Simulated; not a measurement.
Start from Cs₂SnI₆ (space group Fm-3m, No. 225).

```
CELL_PARAMETERS angstrom
      0.00000     6.01654     6.01654
      6.01654     0.00000     6.01654
      6.01654     6.01654     0.00000
ATOMIC_POSITIONS crystal
  Cs 0.25000 0.25000 0.25000
  Cs 0.75000 0.75000 0.75000
  Sn 0.00000 0.00000 0.00000
  I  0.75807 0.24193 0.24193
  I  0.24193 0.75807 0.75807
  I  0.24193 0.75807 0.24193
  I  0.75807 0.24193 0.75807
  I  0.24193 0.24193 0.75807
  I  0.75807 0.75807 0.24193
```

Cartesian axes are those of the cell as printed.

Computed with PBE/PAW, without spin-orbit coupling.

Base values:

| Item | Result |
|---|---|
| Pressure | 0.01 GPa |
| Band gap | 0.25 eV |

Perturbation: uniaxial strain ε_xx = +1.15 %, all other strain components held at zero, atoms relaxed at fixed cell.

Problem. Predict the new pressure.

Solution. The pressure (mean of the normal stresses, compression positive) drops by 0.07 GPa, from 0.01 GPa to -0.06 GPa.

Problem. Estimate the effect on the energy relative to the base.

Solution. The energy hardly moves.

Problem. What does the calculation give for the band gap after the change?

Solution. The band gap rises by 0.01 eV, from 0.25 eV to 0.26 eV.

Spin-orbit coupling, missing from the scalar runs, can matter with I. No phonon test of stability was made. A zero or small gap of Cs2SnI6 can be the functional's error rather than a property of the material.
